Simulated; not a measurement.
# Carrier properties of MgS under load (space group Immm)

Consider the following.

```xyz
2
Lattice="0.0223 2.6178 2.5920 2.6178 0.0223 2.5920 2.6401 2.6401 0.0000" Properties=species:S:1:pos:R:3 pbc="T T T"
Mg     0.0000     0.0000     0.0000
S      2.6401     2.6401     2.5920
```

Computed with r2SCAN with spin-orbit coupling, rigid bands (plane waves, PAW). Condition of this run: uniaxial stress along [110] of -2 GPa (compression positive) (the target of the relaxation). Cell: cell and atoms relaxed with r2SCAN, then loaded as said.

The band gap is 3.29 eV. The electron conductivity mass (300 K, dilute) comes out as 0.33 (x), 0.33 (y), 0.48 (z) mₑ. The hole conductivity mass (300 K, dilute) comes out as 0.73 (x), 0.73 (y), 1.16 (z) mₑ. Here x, y and z are the cubic axes of the unloaded rock-salt crystal, and the load lies midway between x and y. The equal x and y values therefore don't mean that the xy plane is isotropic: holes are much heavier along [110] than along [1-10], while electrons are somewhat lighter along [110]. The effective density of states N_c (300 K) is 6.6e18 cm⁻³. The effective density of states N_v (300 K) is 3.6e19 cm⁻³ and the density-of-states mass, electrons is 0.41 mₑ. The density-of-states mass, holes is 1.26 mₑ. The Seebeck coefficient, n-type 1e19 cm⁻³, 300 K is -230 μV/K. The best n-type power factor at 300 K for τ = 10 fs (best axis; densities from 1e16 to 1e21 cm⁻³ tried, whether or not they can be reached) is 7.3 μW/(cm·K²) at 1e20 cm⁻³ and the Seebeck coefficient, p-type 1e19 cm⁻³, 300 K comes out as 352 μV/K.

Rigid bands; masses and Seebeck coefficients take one relaxation time τ for all states and one kind of carrier; polarons and phonon drag are left out.
